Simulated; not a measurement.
We consider NiAs-type CoSb, described by B3LYP (VWN-RPA form) (PAW).

Run with plane-wave cutoff 460 eV, 9×9×6 k mesh (along the axes of the cell as run), Fermi–Dirac smearing 0.05 eV, no spin polarisation, scalar-relativistic PAW data made under PBE.

Computed at the level's own relaxed cell.

Question: Predict the equilibrium lattice constant a and c axis length.

Answer: 
* **equilibrium lattice constant a**: 3.874 Å
* **c axis length**: 5.268 Å

Note: the run has no spin polarisation, so it can have missed a magnetic state.

Spin–orbit coupling is not included.

The result took around 50 core-minutes (rough).
